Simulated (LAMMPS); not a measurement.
Uniaxial tests with the axis varied; first case: a wire of CdTe (zinc blende), 30 Å across along [-1-12] of the conventional cell, 1920 atoms, pulled at 1e+09 /s and 300 K to an engineering strain of 0.35.

Method: classical MD, pair style sw, file CdTeZnSeHgS0.sw; code LAMMPS.

```json
[
 {"axis": "-1-12", "first peak stress": "5.2 GPa", "Young's modulus": "45 GPa", "strain there": "0.16"},
 {"axis": "110", "first peak stress": "5.6 GPa", "Young's modulus": "47 GPa", "strain there": "0.18"},
 {"axis": "111", "first peak stress": "6.6 GPa", "Young's modulus": "50 GPa", "strain there": "0.17"}
]
```
